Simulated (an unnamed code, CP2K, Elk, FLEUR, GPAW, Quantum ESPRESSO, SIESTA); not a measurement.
## Code comparison for HgS (F-43m, 2 atoms in the cell)

Self-consistent single point, at a second geometry (lattice scaled by 0.98). First geometry:

```
CELL_PARAMETERS angstrom
      0.00000     2.96580     2.96580
      2.96580     0.00000     2.96580
      2.96580     2.96580     0.00000
ATOMIC_POSITIONS crystal
  Hg 0.00000 0.00000 0.00000
  S  0.25000 0.25000 0.25000
```

Shared settings, as the unnamed code writes them: kpoints.mp_grid.grid = 8 8 8; scf.occupations.method = fermi_dirac; scf.occupations.width = 0.1 eV. Potentials and cutoffs stand in the table.

| code | model | ΔF from the first geometry (meV/atom) | pressure (GPa) | cutoff |
|---|---|---|---|---|
| unnamed code | PBE, PAW files | 34.2 | 5.69 | default |
| FLEUR | PBE, all-electron FLAPW (FLEUR), scalar-relativistic valence | 26.3 | – | Kmax 4.5 1/bohr |
| CP2K | PBE, GPW, DZVP-MOLOPT-SR-GTH basis, GTH-PBE potentials (GTH_POTENTIALS) | 41.9 | 6.58 | grid 500 Ry |
| Quantum ESPRESSO | PBE, PSlibrary ultrasoft (PBE) pseudopotentials | 36.7 | 5.94 | 50 Ry |
| GPAW | PBE, GPAW PAW datasets PBE (gpaw-data 1.0.1) | 39.6 | 6.31 | 600 eV |
| Elk | PBE, all-electron FP-LAPW, Elk's shipped species files, default APW+lo basis | 35.6 | – | default |
| SIESTA | GGA PBE, numerical atomic orbitals DZP, PseudoDojo PBE standard norm-conserving potentials (rewritten from UPF to PSML) | 31.0 | 5.67 | grid 350 Ry |

A dash marks a value that a program does not give, or that is left out as unsure.

No clean gap comes from the unnamed code, CP2K, Quantum ESPRESSO, GPAW, Elk and SIESTA: levels at the Fermi energy touch, overlap or are partly filled at this smearing.

On the unnamed code's run: spin-orbit coupling is off.

The spread over the programs that give each value: ΔF from the first geometry within 15.6 meV/atom; pressure within 0.91 GPa.

CP2K and SIESTA use small atom-centred bases, whose incompleteness enters pressures, forces and empty levels differently from a plane-wave cutoff. FLEUR and Elk treat all electrons, but the usual bases taken here (sphere radii, linearisation, local orbitals, empty states) were not tested for convergence, so the values are no reference for the others. The unnamed code's pressure is given at a fixed set of plane waves, as the other plane-wave codes print theirs; with its correction for the finite basis it is 5.72 GPa.

The starting cell comes from a database of computed structures (which also holds hypothetical and non-ambient phases and stackings), without a prior relaxation at this level. Its lattice was rescaled by a random factor within 2.5 % of one. For this run, on top of that: lattice scaled by 0.98.

Left out of this page: ABINIT (with a known weakness of the program).

Keys are those of the unnamed code.
